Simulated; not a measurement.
Base system: ZrB2 (space group P6/mmm, No. 191; a = 3.155 Å, c = 3.506 Å; relaxed with 0.1 eV smearing). Axes: x lies along a and z along c of the hexagonal cell.

Method: PBEsol (PAW; 420 eV plane waves; without spin-orbit coupling).

Base values:

| Quantity | Value |
|---|---|
| Shortest interatomic distance | 1.822 Å |

One thing is altered: tensile biaxial strain of 1.50 % in the plane normal to [001], as in epitaxy on a mismatched substrate; the out-of-plane cell vector and the atoms relax.

What does the calculation give for the in-plane stress after the change?

The mean in-plane stress (compression positive) comes out as -8.1 GPa.

What does the calculation give for the out-of-plane strain after the change?

The out-of-plane strain amounts to -0.84 %.

Stability against distortions was not tested. The final runs are not spin-polarised.
